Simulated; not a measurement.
Base system: AlB2 (space group P6/mmm, No. 191; a = 2.9973 Å, c = 3.2665 Å; relaxed with 0.1 eV smearing). Axes: x lies along a and z along c of the hexagonal cell.

Method: PBEsol (PAW; 420 eV plane waves; scalar-relativistic without spin-orbit coupling).

Base values:

The volume per atom is 8.47 Å³.

Perturbation: tensile biaxial strain of 4.02 % in the plane normal to [001], as in epitaxy on a mismatched substrate; the out-of-plane cell vector and the atoms relax.

Predict the new volume per atom.

The volume per atom grows by 0.70 Å³, from 8.47 Å³ to 9.17 Å³.

No phonon test of stability was made. All final runs are without spin polarisation. An odd electron count without spin: AlB2.
